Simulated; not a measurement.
## PbTe: energy against volume

PbTe (rock salt, Fm-3m, 35.440 Å³/atom at rest, cube axes along x, y and z) under an equal strain ε along all three axes. PBE in a plane-wave DFT program (PAW, default set), 420 eV, 9×9×9 Γ-centred mesh, Fermi-Dirac smearing 0.05 eV; ions are relaxed within the symmetry of each cell.

Here V stands for volume and E for E less E0.

```
volume (Å³/atom)  E less E0 (meV/atom)  pressure (GPa)
----------------  --------------------  --------------
33.356                           16.39            2.67
33.869                            9.04            1.93
34.388                            3.94            1.24
34.911                            0.95            0.59
35.440                            0.00           -0.01
35.975                            0.95           -0.56
36.514                            3.73           -1.08
37.059                            8.23           -1.56
37.610                           14.36           -2.00
38.727                               ?               ?
```

### Question
Using the third-order Birch-Murnaghan form, a cubic in V^(-2/3), estimate the missing E at V = 38.727 from the other rows, showing the fit.

### Answer
With u = V^(-2/3) - 0.0927, the rows have u = 0.0038052, 0.0028282, 0.0018646, 0.0009178, -0.0000161, -0.0009373, -0.0018426, -0.0027356, -0.0036164. Least squares gives E = -0.003 + 19.5·u + 1115131·u² + 3125905·u³. Residuals (row less fit): 0.000, -0.002, 0.009, -0.007, 0.003, -0.006, 0.002, 0.005, -0.003; standard error 0.007 (degrees of freedom: 5). Its minimum lies at u = -0.0000087, so V0 = (0.0926913)^(-3/2) = 35.44. There d²E/du² = 2230000 and d³E/du³ = 1.876e7, so B0 = (4/9) × 35.44^(-7/3) × 2230000 × 0.160218 = 38.5 GPa (the last factor turns the table's units into GPa). At the withheld row, u = -0.0053377, so E = -0.003 + 19.5 × (-0.0053377) + 1115131 × (-0.0053377)² + 3125905 × (-0.0053377)³ = 31.189 meV/atom. The calculation gives 31.18 meV/atom, 0.009 meV/atom below the prediction (0.0 % of the range of E in the table). The row lies outside the fitted rows, so this is an extrapolation. From the scatter of the fitted rows alone, a prediction at this place has a standard error of 0.027 meV/atom, so the miss is 0.3 times that.

Other structures, which can take over under pressure, weren't tried. Rows are the converged runs of the series near zero and its far end; series whose fitted rows scatter by over a few per cent of the range, as at a crossing or softening among them, aren't shown in this form.
